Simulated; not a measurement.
## A worked fit of the energy of slabs against their depth, with one run withheld: a (100) slab of ZnS (cut from a parent of space group no. 186; 16 atoms in the cell)

```
CELL_PARAMETERS angstrom
      3.80090     0.00000     0.00000
      0.00000     6.22870     0.00000
      0.00000     0.00000    24.97229
ATOMIC_POSITIONS crystal
  Zn 0.25000 0.00000 0.28031
  Zn 0.75000 0.50000 0.32425
  S  0.25000 0.37500 0.28031
  S  0.75000 0.87500 0.32425
  Zn 0.75000 0.00000 0.41212
  Zn 0.25000 0.50000 0.45606
  S  0.75000 0.37500 0.41212
  S  0.25000 0.87500 0.45606
  Zn 0.25000 0.00000 0.54394
  Zn 0.75000 0.50000 0.58788
  S  0.25000 0.37500 0.54394
  S  0.75000 0.87500 0.58788
  Zn 0.75000 0.00000 0.67575
  Zn 0.25000 0.50000 0.71969
  S  0.75000 0.37500 0.67575
  S  0.25000 0.87500 0.71969
```
(The smallest cell of the table.)

Computed with PBEsol, default PAW files made with PBE (plane waves).

Base settings: basis.ecutwfc = 420 eV; kpoints.mp_grid.grid = 5 3 1; hamiltonian.xc = pbesol; hamiltonian.pseudopotentials = {kind: paw} (the program's default PAW files); scf.occupations.method = fermi_dirac; scf.occupations.width = 0.02 eV.

The starting cell has typed, rounded lattice constants, without a prior relaxation at this level. The slab is cut from that crystal, and its faces are unrelaxed. Its lattice was rescaled by up to half a per cent. Spin polarisation is off, though cut faces can carry moments; a gap of a slab can lie between surface states. Forces in the cell shown exceed 1 eV/Å.

Deep slabs follow E = 2Aγ + N·e, so a straight line through E against N gives the surface energy without a separate bulk run; a round N·e is taken off to keep the numbers short. The area A is 23.675 Å².

| atoms N | E − N·(-2083.645 eV) (eV) |
|---|---|
| 16 | 1.4174 |
| 20 | 1.1401 |
| 24 | ? |
| 28 | 0.5791 |
| 36 | 0.0172 |

### Question
Fit the line to the 4 rows given and predict the withheld one.

### Answer
Means: x̄ = 25.000, ȳ = 0.78845. Σ(x − x̄)(y − ȳ) = -16.53 and Σ(x − x̄)² = 236.0, so b = -0.07004 and a = ȳ − b·x̄ = 2.5394; γ = a/2A = 0.859 J/m² (unrelaxed) and e = -2083.7150 eV per atom. The largest residual of the fitted rows is 0.0015. At x = 24 the line gives 0.8584 eV. The run gave 0.8599 eV, a miss of 0.0015 eV. The table is a window of a longer ladder. The rows were chosen because the form fits them, the withheld one included, so this shows the method and is no test of the form.

Left out of this page: 2 runs of the series outside the window shown, repeating another row's setting, or not comparable.

Keys are those of the program.
